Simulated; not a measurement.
Adsorption energy and surface dipole of H on the 1x1 (10-10) surface of wurtzite AlN (cut with top plane Al + N), one in a 2x1 cell, started at the site 'top Al #2', worked from the runs' numbers; total energies count from the potentials' own zero.

Host crystal: wurtzite AlN, with a band gap (PBE, scalar-relativistic without spin-orbit coupling).

Calculation: PBE (plane waves to 420 eV, PAW).

Model: 33-atom slab, 8.9 Å thick at the start under the adsorbate (thin: gaps and levels are the slab's own), 3x4x1 mesh, Fermi-Dirac 0.01 eV, dipole correction, 16 atoms held, the rest relaxed; start symmetry kept, larger cells not searched; spin-polarised, ending with about 1.0 μB a cell, a value that depends on the mesh; orders that need a larger cell were not tried, no spin-orbit, no U, no dispersion correction. The slab shows no gap over 0.04 eV on its mesh. In the relaxation H left its starting site, moving about 2.5 Å sideways, and ended bound to two Al atoms at 1.97 Å each; the values are for that place. It is one chosen start, not shown to be the lowest state of the adsorbate.

```
quantity                                                            value
----------------------------------------------------------  -------------
slab with the adsorbate                                     -14793.970 eV
clean slab, same cell and mesh                              -14779.726 eV
reference, ½ H2(g)                                             -15.872 eV
area of the cell                                                 31.42 Å²
change of the step from the bottom to the top vacuum level       0.271 eV
```

Problem. What is the adsorption energy against this reference?

Solution. E(slab + adsorbate) − E(slab) − E(reference) = 1.63 eV, so in this state the adsorbate is less stable than in the reference, at a coverage of 3.18 a nm².

Problem. What dipole does adsorption add to the slab along the outward normal (Helmholtz relation, ε₀ = 0.005526 e/(V·Å))?

Solution. p = −ε₀·A·ΔV = -0.047 e·Å = -0.23 D; its negative end points to the vacuum, which raises the vacuum level.
